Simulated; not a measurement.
Base system: CdTe in the zinc blende structure (space group F-43m, No. 216; a = 6.558 Å).

The other end (x = 1) is HgTe in the zinc blende structure (space group F-43m, No. 216): 35.49 Å³/atom, gap zero.

Calculations: r2SCAN (PAW; 500 eV plane waves; spin-orbit coupling left out).

Hg replaces a fraction x of Cd; each row is one arrangement (x, atoms in the cell, starting space group or random), fully relaxed.

One change was made to it. Results:

```tsv
quantity	base	after
band gap	1.17 eV	zero
deviation of the volume from the linear (Vegard-type) interpolation	–	0.0 %
mean first-shell distances	–	Cd–Te 2.839 Å (end compound 2.840 Å), Hg–Te 2.846 Å (end compound 2.846 Å)
```

Q: What was done to the base?
(A) x(Hg) = 0.667, 6 atoms, Imm2
(B) x(Hg) = 0.25, 8 atoms, P-43m
(C) x(Hg) = 0.5, 8 atoms, Cm

A: A, x(Hg) = 0.667, 6 atoms, Imm2. For comparison, the band gap in the other runs: x(Hg) = 0.25, 8 atoms, P-43m gives 0.69 eV; x(Hg) = 0.5, 8 atoms, Cm gives 0.29 eV.

Each cell is one ordered arrangement of few atoms, which overstates ordering effects compared with a random alloy. With Hg and Te present, leaving out spin-orbit coupling can change the band edges. Whether these cells are dynamically stable was not tested. All final runs are without spin polarisation. Gaps under 0.05 eV, about the width of the smearing, are given as zero. A zero or small gap of CdHg2Te3, HgTe and CdHgTe2 can be the functional's error rather than a property of the material.
